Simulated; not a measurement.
## (Si)6/(Ge)6 zinc blende (001) superlattice on Si

A (001) superlattice of 6 double layers of Si and 6 of Ge (both in the zinc blende type), in-plane lattice that of Si; the cell holds Si12Ge12. Offsets are the edge of Ge less that of Si.

Levels used, each named beside its values: PBE (plane waves to 420 eV, PAW); r2SCAN (plane waves to 500 eV, PAW); HSE06 (plane waves to 420 eV, PAW); HSE06 with spin-orbit coupling (plane waves to 420 eV, PAW). Geometries and values that name no level are of the first. Values not marked SOC have no spin–orbit coupling; PBE gaps are too small against experiment. Its k-point mesh 8×8×1, Fermi–Dirac width 0.01 eV. HSE06 ran on meshes of its own (4×4×1, 5×5×4, 4×4×3); its edges and gaps are taken over the mesh and over extra points off it, mostly where PBE has its edges.

```
Property                                                                                 Result
------------------------------------------------------------------------  ---------------------
period                                                                                  34.24 Å
in-plane lattice vector                                                                 3.869 Å
strain of bulk Ge held on this lattice, in plane and along the normal     -5.03 %, then +3.50 %
PBE gap of the superlattice over the mesh and listed points off it                      0.07 eV
HSE06 gap of the superlattice over the mesh and listed points off it                    0.57 eV
r2SCAN gap of the superlattice over the mesh and listed points off it                   0.24 eV
HSE06+SOC gap of the superlattice over the mesh and listed points off it                0.48 eV
valence offset with the HSE06 line-up                                                  +0.95 eV
conduction offset with the HSE06 line-up                                               +0.21 eV
valence offset (HSE06+SOC)                                                             +1.03 eV
conduction offset (HSE06+SOC)                                                          +0.21 eV
alignment (HSE06+SOC)                                                       type II (staggered)
```

```yaml
crystal:
  lattice:
    - [3.86904, 0.00000, 0.00000]
    - [0.00000, 3.86904, 0.00000]
    - [0.00000, 0.00000, 34.23761]
  atoms:
    - { symbol: Si, position: [0.00000, 0.00000, 0.99986] }
    - { symbol: Si, position: [0.50000, 0.00000, 0.03962] }
    - { symbol: Si, position: [0.50000, 0.50000, 0.07957] }
    - { symbol: Si, position: [0.00000, 0.50000, 0.11949] }
    - { symbol: Si, position: [0.00000, 0.00000, 0.15941] }
    - { symbol: Si, position: [0.50000, 0.00000, 0.19933] }
    - { symbol: Si, position: [0.50000, 0.50000, 0.23924] }
    - { symbol: Si, position: [0.00000, 0.50000, 0.27916] }
    - { symbol: Si, position: [0.00000, 0.00000, 0.31908] }
    - { symbol: Si, position: [0.50000, 0.00000, 0.35900] }
    - { symbol: Si, position: [0.50000, 0.50000, 0.39895] }
    - { symbol: Si, position: [0.00000, 0.50000, 0.43871] }
    - { symbol: Ge, position: [0.00000, 0.00000, 0.48023] }
    - { symbol: Ge, position: [0.50000, 0.00000, 0.52376] }
    - { symbol: Ge, position: [0.50000, 0.50000, 0.56715] }
    - { symbol: Ge, position: [0.00000, 0.50000, 0.61060] }
    - { symbol: Ge, position: [0.00000, 0.00000, 0.65407] }
    - { symbol: Ge, position: [0.50000, 0.00000, 0.69755] }
    - { symbol: Ge, position: [0.50000, 0.50000, 0.74102] }
    - { symbol: Ge, position: [0.00000, 0.50000, 0.78450] }
    - { symbol: Ge, position: [0.00000, 0.00000, 0.82797] }
    - { symbol: Ge, position: [0.50000, 0.00000, 0.87142] }
    - { symbol: Ge, position: [0.50000, 0.50000, 0.91481] }
    - { symbol: Ge, position: [0.00000, 0.50000, 0.95834] }
```
